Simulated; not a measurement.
**Smallest direct gap on the k points sampled of cubic perovskite KZnF3 at several levels of theory**

No measured value is used here.

```
level (code)                   value (eV)
-----------------------------  ----------
LDA                         5.39
PBE                         5.66
PBEsol                      5.51
r²SCAN                      6.55
B3LYP (VWN-RPA form)        8.19
r²SCAN0                     9.37
Hartree–Fock               18.62
```

At these levels the smallest gap is indirect and lower: LDA 3.62, PBE 3.86, PBEsol 3.71, r²SCAN 4.62, B3LYP (VWN-RPA form) 6.50, r²SCAN0 7.64, Hartree–Fock 17.19 eV. Computed values are for a static lattice.  Values are at the measured cell. Cutoffs and k meshes differ between the levels. The program's density-functional and Hartree–Fock values are scalar-relativistic unless marked +SOC, with PAW data made under PBE.

The program is a code for electronic structure.
